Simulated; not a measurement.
Checking a run of the unnamed code on a (001) slab of Mg (cut from a double-hcp stacking of space group no. 194, not from the ordinary hcp phase; 4 atoms in the cell). The aim is a self-consistent single point with DFT, PBE, plane waves, PAW files.

Cell that was meant: a = 3.2534 Å, b = 3.2534 Å, c = 19.7392 Å, α = 90.00°, β = 90.00°, γ = 120.00°.

Part of the input:

Unnamed-code input:
```yaml
  lattice:
    - [3.25339200, 0.00000000, 0.00000000]
    - [-1.62669600, 2.81751900, 0.00000000]
    - [0.00000000, 0.00000000, 11.23918800]
  atoms:
    - { symbol: Mg, position_ang: [0.00000000, 0.00000000, 9.48919023] }
    - { symbol: Mg, position_ang: [0.00000000, 0.00000000, 4.32969487] }
    - { symbol: Mg, position_ang: [-0.00000163, 1.87834694, 1.74999777] }
    - { symbol: Mg, position_ang: [1.62669763, 0.93917206, 6.90939198] }
basis:
  ecutwfc: 420.0
kpoints:
```

The program printed (abridged):

```
   [... lines left out ...]
Bands: 24, of which v1, the nominal top of the filled ones, is band 20 counted from 1 (19 counted from 0)
Symmetry: 6 space group operations
Space group: P3m1 (ITA 156), of the structure as read, at distance tolerance 4.7e-5 Å
k-points: 12 of 81 (time reversal used)
Initial density: superposition of atomic densities (chi_scale 0.1, normalization cell)
Initial wavefunctions: pseudopotential atomic-orbital guess
Eigensolver: davidson
Functional: x = pbe(κ = 0.804, μ = 0.2195149727645171), c = pbe(β = 0.06672455060314922)
SCF iter   1: F=—  HF=-7694.850545 eV  |F-HF|=—  |Δ(HF+E_count)|=         —  Δρ=1.33e-2  dr2=6.66e-1  ethr=3.10e-3  ⟨swp⟩=6.0  Hψ=1220  notcnv=0
all-band conjugate gradients solve this SCF's bands
preconditioner: auto → Kerker (q_TF=auto, 2.330 Å⁻¹)
SCF iter   2: F=—  HF=-7694.826991 eV  |F-HF|=—  |Δ(HF+E_count)|=   2.36e-2  Δρ=9.54e-3  dr2=3.39e-1  ethr=1.67e-3  ⟨swp⟩=1.3  Hψ=388  notcnv=0
   [... lines left out ...]
SCF iter   4: F=—  HF=-7694.786202 eV  |F-HF|=—  |Δ(HF+E_count)|=   9.17e-4  Δρ=2.59e-4  dr2=1.09e-4  ethr=2.16e-5  ⟨swp⟩=1.3  Hψ=297  notcnv=0
SCF iter   5: F=—  HF=-7694.786212 eV  |F-HF|=—  |Δ(HF+E_count)|=   9.35e-6  Δρ=1.16e-4  dr2=2.21e-5  ethr=2.72e-7  ⟨swp⟩=2.0  Hψ=482  notcnv=0
SCF iter   6: F=—  HF=-7694.786233 eV  |F-HF|=—  |Δ(HF+E_count)|=   2.16e-5  Δρ=3.38e-5  dr2=2.36e-6  ethr=5.53e-8  ⟨swp⟩=1.2  Hψ=290  notcnv=0
SCF iter   7: F=-7694.786233 eV  HF=-7694.786233 eV  |F-HF|=2.23e-8  |Δ(HF+E_count)|=   1.02e-8  Δρ=5.74e-6  dr2=5.33e-8  ethr=2.50e-10  ⟨swp⟩=6.2  Hψ=1359  notcnv=0
SCF 1 converged in 7 iterations: F = -7694.786233 eV  dr2 = 5.33e-8
Free energy (F): -7694.786233 eV
Internal energy: -7694.699832 eV  (E = F + TS)
E sigma→0 (E₀):  -7694.743032 eV
Entropy (-TS):   -0.086401 eV (-21.600 meV/atom)
Fermi energy:    4.600648 eV
--- Forces (eV/Å), atoms counted from 1 ---
  atom   1  Mg     0.00000000    -0.00000000     0.38994879
  atom   2  Mg     0.00000000    -0.00000000     0.06915876
  atom   3  Mg    -0.00000000    -0.00000000    -0.40278932
  atom   4  Mg    -0.00000000     0.00000000    -0.05631441
--- Stress (GPa, compression-positive) ---
       -2.725200       0.000000      -0.000000
        0.000000      -2.725200      -0.000000
       -0.000000      -0.000000       0.448700
  P = ⅓ Tr σ = -1.6672 GPa (-16.672 kbar)
  The stress holds the Pulay correction. Without it, at fixed plane waves, as pw.x and ABINIT print it: P = -1.6735 GPa
```

**Question.** Is anything amiss in this input, and did it matter?

**Answer.** The run is not sound. The fault is too little vacuum between periodic images. Layers that are a few Å apart interact, so the cell no longer models an isolated surface or sheet. To fix it, widen the vacuum. The run converged in 7 iterations without an error; against the sound input the free energy drops by 65.1 meV/atom and the largest force goes from 0.083 to 0.403 eV/Å.

The sound input it was made from differs as follows (other fixes are possible):
```diff
-    - [0.00000000, 0.00000000, 11.23918800]
+    - [0.00000000, 0.00000000, 19.73920000]
-    - { symbol: Mg, position_ang: [0.00000000, 0.00000000, 9.48919023] }
-    - { symbol: Mg, position_ang: [0.00000000, 0.00000000, 4.32969487] }
-    - { symbol: Mg, position_ang: [-0.00000163, 1.87834694, 1.74999777] }
-    - { symbol: Mg, position_ang: [1.62669763, 0.93917206, 6.90939198] }
+    - { symbol: Mg, position_ang: [0.00000000, 0.00000000, 13.73919381] }
+    - { symbol: Mg, position_ang: [0.00000000, 0.00000000, 8.57970250] }
+    - { symbol: Mg, position_ang: [-0.00000163, 1.87834694, 6.00000619] }
+    - { symbol: Mg, position_ang: [1.62669763, 0.93917206, 11.15939881] }
```

With that input, the run converged in 7 iterations: free energy E − TS (on the zero of these files) -7694.5260 eV; Fermi level (on the code's own zero) 1.09 eV; pressure averaged over the cell with its vacuum -0.92 GPa; largest force (vector length) 0.083 eV/Å (DFT, PBE, plane waves, PAW files).

On the sound input: the starting cell comes from a database of computed structures (which also holds hypothetical and non-ambient phases and stackings), without a prior relaxation at this level. The slab is cut from that crystal, and its faces are unrelaxed. Its lattice was rescaled in the plane by a random factor within 2.5 % of one. The two faces of this cut differ, and no dipole correction was used.
